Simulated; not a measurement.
HfGeO3 (model structure, started from the PbTiO3 type, P4mm, No. 99, 5 atoms in the cell), treated with LDA (PAW).

Settings: plane-wave cutoff 520 eV, 8×8×8 k mesh, Fermi–Dirac smearing 0.01 eV, scalar-relativistic PAW data made under PBE.

Cell (relaxed at this level):

HfGeO₃ is taken in the tetragonal space group P4mm (No. 99), Pearson symbol tP5. Conventional cell: a = 3.9546 Å, b = 3.9546 Å, c = 4.2115 Å, α = 90.00°, β = 90.00°, γ = 90.00°. Hf on 1b is surrounded by 1 O at 1.906 Å and 4 O at 2.038 Å and 1 O at 2.305 Å and 4 Ge at 3.227 Å and 4 Ge at 3.819 Å. Ge on 1a sees 4 O at 2.271 Å and 4 Hf at 3.227 Å and 4 Hf at 3.819 Å. O1 on 2c is coordinated by 2 Hf at 2.038 Å and 2 Ge at 2.271 Å. O2 on 1b is surrounded by 1 Hf at 1.906 Å and 1 Hf at 2.305 Å (linear). (Neighbours: up to the widest gap in distance over summed covalent radii, below 1.35, at either atom; Hf–Hf contacts left out.)

Problem. Give the computed band gap, smallest direct gap on the k points sampled and Γ–Γ gap.

Solution. 
- band gap = 1.38 eV
- smallest direct gap on the k points sampled = 2.37 eV
- Γ–Γ gap = 3.60 eV

Note: the relaxation could raise the start's symmetry but not lower it, so the cell can be a saddle point.

Spin–orbit coupling is not included.

Static lattice: no zero-point or thermal effects.

A model structure was made by putting elements into a prototype or built by hand; it is no filed structure, need not be a known phase, and can be a saddle point held by its symmetry.
